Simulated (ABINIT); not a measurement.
**A short convergence ladder for VRu (Pm-3m, 2 atoms in the cell)**

```xyz
2
Lattice="3.0118 0.0000 0.0000 0.0000 3.0118 0.0000 0.0000 0.0000 3.0118" Properties=species:S:1:pos:R:3 pbc="T T T"
V      1.5059     1.5059     1.5059
Ru     0.0000     0.0000     0.0000
```
Moments meant for the start (each program seeds them in its own way; μB, in the order of the atoms V Ru): 2.0 0.0.

Base method: LDA (PW92), norm-conserving pseudopotentials (PseudoDojo nc-sr-04 LDA standard) (plane waves; ABINIT).

Base settings: pseudos = [V.upf, Ru.upf]; ecut = 88 Ry; nsppol = 2; occopt = 7; tsmear = 0.00367493 Ha; ngkpt = 5 5 5; nshiftk = 1; shiftk = 0 0 0; potentials = PseudoDojo nc-sr-04 LDA standard; nband = 22.

Core times come from one kind of shared machine, to one figure; runs under 30 s give none.

**The force threshold of a relaxation**

On VRu (P4mm, 2 atoms in the cell): one atom moved by 0.15 angstrom.

In this ladder: toldfe = default; tolvrs = 1e-11; ionmov = 2; ntime = 40.

The mesh stays at the base's, so the ladder's end is converged at best in this setting alone.

Only quantities that move along the ladder and can be compared are tabulated.

```tsv
tolmxf	free energy less the last step's (meV/atom)	largest force left (eV/Å)	relaxation steps	core time / last (rough)
0.00389 Ha/bohr	-0.22	0.0610	1	0.2
0.00194 Ha/bohr	-0.22	0.0610	1	0.3
0.000972 Ha/bohr	0.00	0.0072	3	0.5
0.000583 Ha/bohr	0.00	0.0072	3	0.8
0.000389 Ha/bohr	0.00	0.0072	3	0.5
9.72e-05 Ha/bohr	0.00	0.0008	4	0.6
1.94e-05 Ha/bohr	0.00	0.0008	4	1
```

Coarsest tolmxf that holds the free energy within 0.2 meV/atom of the last step, with all finer ones: 0.000972 Ha/bohr; the step before is off by 0.22 meV/atom.

Coarsest tolmxf that holds the largest force left within 0.005 eV/Å of the last step, with all finer ones: 9.72e-05 Ha/bohr; the step before is off by 0.0063 eV/Å.

The runs at 0.00389 Ha/bohr and 0.00194 Ha/bohr stop after the same single step, about 0.22 meV/atom below the last step in free energy. The tighter runs thus ended higher in energy. Small forces show a stationary point, not necessarily a minimum, but on this coarse mesh so small a difference can also be numerical and doesn't settle which structure is lower. Runs with equal numbers of steps end alike, so the differences between their times are noise.

On the base run: the starting cell comes from a database of computed structures (which also holds hypothetical and non-ambient phases and stackings), without a prior relaxation at this level. Its lattice was rescaled by up to half a per cent. The starting moments vanished: the run ended non-magnetic, which need not be the lowest state. In the base run, with a pressure of about -16 GPa the cell is away from its equilibrium volume at this level. Without a gap this mesh is coarse (it stands for a supercell whose shortest vector is 15 Å).
